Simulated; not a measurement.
# Worked example: self-consistent single point of a (111) slab of Ge (cut from a parent of space group no. 227; 6 atoms in the cell) in the unnamed code

Method: PBE (plane waves, PAW; the unnamed code).

Input as run:

Unnamed-code input:
```yaml
crystal:
  lattice:
    - [4.020814, 0.000000, 0.000000]
    - [2.010407, 3.482127, 0.000000]
    - [0.000000, 0.000000, 23.028196]
  atoms:
    - { symbol: Ge, position_ang: [1.507805, 0.870532, 6.999996] }
    - { symbol: Ge, position_ang: [1.507805, 0.870532, 9.462309] }
    - { symbol: Ge, position_ang: [3.518210, 2.031240, 10.282988] }
    - { symbol: Ge, position_ang: [3.518210, 2.031240, 12.745208] }
    - { symbol: Ge, position_ang: [5.528621, 3.191951, 13.566002] }
    - { symbol: Ge, position_ang: [5.528621, 3.191951, 16.028200] }
basis:
  ecutwfc: 420.0
kpoints:
  mp_grid:
    grid: [7, 7, 1]
hamiltonian:
  xc: pbe
  pseudopotentials:
    kind: paw
scf:
  occupations:
    method: fermi_dirac
    width: 0.01
output:
  forces: true
  eigenvalues: true
  stress: true
```

Log, with long lists cut:

```
WARN the atoms were moved onto the symmetric positions of the space group found under crystal.symmetry.tolerance 1.0e-5 (fractional …
WARN dft: RAYON_NUM_THREADS=1 ignored (pool sized by the plan → 1); use --threads N
Pseudopotentials: kind: paw
Pseudopotential: Ge, paw, valence charge 14
Crystal: 6 atoms, lattice volume = 322.417 Å³
Basis set: ecut = 420 eV, 6341 PW (Γ), exchange–correlation on 54×54×320 points (8 copies of the dense FFT grid, shifted against one another)
Bands: 51, of which v1, the nominal top of the filled ones, is band 42 counted from 1 (41 counted from 0)
Symmetry: 12 space group operations
Space group: P-3m1 (ITA 164), of the structure as read, at distance tolerance 6.9e-5 Å
k-points: 8 of 49
Initial density: superposition of atomic densities (neutral atoms: chi_scale 0, normalization atom), corrected by the library's trained network
Initial wavefunctions: pseudopotential atomic-orbital guess
Eigensolver: davidson
Functional: x = pbe(κ = 0.804, μ = 0.2195149727645171), c = pbe(β = 0.06672455060314922)
SCF iter   1: F=—  HF=-25766.669440 eV  |F-HF|=—  |Δ(HF+E_count)|=         —  Δρ=2.60e-3  dr2=5.63e-2  ethr=1.77e-3  ⟨swp⟩=7.0  Hψ=1524  notcnv=0
all-band conjugate gradients solve this SCF's bands
preconditioner: auto → LDOS
SCF iter   2: F=—  HF=-25766.656329 eV  |F-HF|=—  |Δ(HF+E_count)|=   1.31e-2  Δρ=1.09e-3  dr2=1.78e-2  ethr=6.70e-5  ⟨swp⟩=3.0  Hψ=635  notcnv=0  defer=28
SCF iter   3: F=—  HF=-25766.654473 eV  |F-HF|=—  |Δ(HF+E_count)|=   1.86e-3  Δρ=4.65e-4  dr2=1.79e-3  ethr=2.11e-5  ⟨swp⟩=3.9  Hψ=789  notcnv=0  defer=28
SCF iter   4: F=—  HF=-25766.654090 eV  |F-HF|=—  |Δ(HF+E_count)|=   3.83e-4  Δρ=2.44e-4  dr2=6.74e-4  ethr=2.13e-6  ⟨swp⟩=2.4  Hψ=764  notcnv=0  defer=28
SCF iter   5: F=—  HF=-25766.654066 eV  |F-HF|=—  |Δ(HF+E_count)|=   2.45e-5  Δρ=1.34e-4  dr2=2.57e-4  ethr=8.03e-7  ⟨swp⟩=2.2  Hψ=603  notcnv=0  defer=28
SCF iter   6: F=—  HF=-25766.654044 eV  |F-HF|=—  |Δ(HF+E_count)|=   2.16e-5  Δρ=3.43e-5  dr2=1.44e-5  ethr=3.06e-7  ⟨swp⟩=2.1  Hψ=477  notcnv=0  defer=28
SCF iter   7: F=—  HF=-25766.654080 eV  |F-HF|=—  |Δ(HF+E_count)|=   3.59e-5  Δρ=7.44e-6  dr2=9.84e-7  ethr=1.72e-8  ⟨swp⟩=2.0  Hψ=462  notcnv=0  defer=28
SCF iter   8: F=-25766.654081 eV  HF=-25766.654081 eV  |F-HF|=2.28e-8  |Δ(HF+E_count)|=   2.00e-7  Δρ=2.32e-6  dr2=4.02e-8  ethr=1.19e-10  ⟨swp⟩=9.6  Hψ=1664  notcnv=0
SCF 1 converged in 8 iterations: F = -25766.654081 eV  dr2 = 4.02e-8
SCF converged after 8 iterations
Free energy (F): -25766.654081 eV
Harris-Foulkes:  -25766.654081 eV  (|F-HF|=2.28e-8)
Internal energy: -25766.652366 eV  (E = F + TS)
E sigma→0 (E₀):  -25766.653223 eV
Entropy (-TS):   -0.001714 eV (-0.286 meV/atom)
Fermi energy:    0.558912 eV
--- Per-component energies (eV) ---
  E_band       = -1517.100711
  E_kinetic    = 658.248652
  E_local      = -69055.126264  (includes V_loc(G=0)·N_el)
  E_nonlocal   = 2500.800695
  E_hartree    = 33308.393213
  E_xc         = -447.849093
  E_vxc        = -379.539111  (∫ρ·V_xc dr)
  E_paw        = -12108.594693  (= ΣΔE_a)
  E_vpaw       = -1858.237931  (= ΣTr[D̂ρ^β])
  E_aug_tail   = 0.001769  (compensation charges beyond the density's cutoff)
  E_ewald      = 19377.473354
  E_smearing   = -0.001714  (= −TS)
  E_closure    = -0.000000  (closes the sum)
  Σ components = -25766.654081   (vs F -25766.654081, Δ=0.00e0)
--- Forces (eV/Å), atoms counted from 1 ---
  atom   1  Ge    -0.00000000    -0.00000000    -0.12139971
  atom   2  Ge    -0.00000000     0.00000000    -0.31884768
  atom   3  Ge     0.00000000    -0.00000000    -0.00908801
  atom   4  Ge    -0.00000000     0.00000000     0.00908801
  atom   5  Ge     0.00000000    -0.00000000     0.31884768
  atom   6  Ge     0.00000000     0.00000000     0.12139971
  max |Σ_I F_I| component: 5.55e-17 eV/Å
--- Stress (GPa, compression-positive) ---
       -1.261811       0.000000       0.000000
        0.000000      -1.261811      -0.000000
        0.000000      -0.000000       1.206181
  P = ⅓ Tr σ = -0.4391 GPa (-4.391 kbar)
  The stress holds the Pulay correction. Without it, at fixed plane waves, as pw.x and ABINIT print it: P = -0.4501 GPa
--- Band table (eV; the first three rows and the last of 8) ---
  k-point 0: bands = ["-24.0404", "-24.0404", "-24.0404", "-24.0404", "-23.9272", "-23.9272", "-23.9272", "-23.9272", "-23.9232", "-23.9232", "-23.7286", "-23.6877", "-23.6877", "-23.6574", "-23.6574", "-23.6205", "-23.6205", "-23.5905", "-23.5905", [...]
  k-point 1: bands = ["-24.0404", "-24.0404", "-24.0397", "-24.0397", "-23.9275", "-23.9275", "-23.9272", "-23.9272", "-23.9229", "-23.9229", "-23.7326", "-23.6891", "-23.6850", "-23.6611", "-23.6560", "-23.6190", "-23.6181", "-23.5844", "-23.5821", [...]
  k-point 2: bands = ["-24.0404", "-24.0404", "-24.0380", "-24.0380", "-23.9282", "-23.9281", "-23.9274", "-23.9274", "-23.9224", "-23.9222", "-23.7390", "-23.6905", "-23.6781", "-23.6681", "-23.6509", "-23.6151", "-23.6151", "-23.5750", "-23.5679", [...]
  k-point 7: bands = ["-24.0390", "-24.0390", "-24.0376", "-24.0376", "-23.9285", "-23.9284", "-23.9280", "-23.9280", "-23.9216", "-23.9216", "-23.7439", "-23.6981", "-23.6926", "-23.6571", "-23.6436", "-23.6018", "-23.5949", "-23.5632", "-23.5602", [...]
```

The run converged in 8 iterations.

The starting cell has typed, rounded lattice constants, without a prior relaxation at this level. The slab is cut from that crystal, and its faces are unrelaxed. Its lattice was rescaled by up to half a per cent. Spin polarisation is off, though cut faces can carry moments; the slab shows no gap.
